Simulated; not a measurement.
Formation energy of the localised charge states of Ag interstitial in metastable alpha cristobalite (start: void with 4O nearest; 96-site cell, 2×2×2 shifted sampling) against the Fermi level, O-rich (Δμ(Ag) = -0.14 eV, bounded by Ag2O (Pn-3m); only phases computed here count, gases as isolated molecules at 0 K). Computed with PBE, PAW (plane waves to 420 eV).

Charges with a result: +1, 0. Others weren't obtained, and one of them could lie lower, also by skipping a charge.

Details: 96-site cell; 2×2×2 shifted k-points; host gap 5.51 eV; charged states image-corrected; energies good to tenths of an eV; flagged in the runs: a host whose relaxation on this sampling wasn't shown to rest, a strain field that reaches the edge of the cell.

```json
[
 {"E_F − E_VBM (eV)": "0.00", "q = +1": "-0.36", "q = 0": "3.52"},
 {"E_F − E_VBM (eV)": "0.69", "q = +1": "0.33", "q = 0": "3.52"},
 {"E_F − E_VBM (eV)": "1.38", "q = +1": "1.02", "q = 0": "3.52"},
 {"E_F − E_VBM (eV)": "2.07", "q = +1": "1.71", "q = 0": "3.52"},
 {"E_F − E_VBM (eV)": "2.76", "q = +1": "2.40", "q = 0": "3.52"},
 {"E_F − E_VBM (eV)": "3.45", "q = +1": "3.09", "q = 0": "3.52"},
 {"E_F − E_VBM (eV)": "4.13", "q = +1": "3.78", "q = 0": "3.52"},
 {"E_F − E_VBM (eV)": "4.82", "q = +1": "4.47", "q = 0": "3.52"},
 {"E_F − E_VBM (eV)": "5.51", "q = +1": "5.16", "q = 0": "3.52"}
]
```

Crossings of the lowest lines: (+1/0) at 3.87 eV.
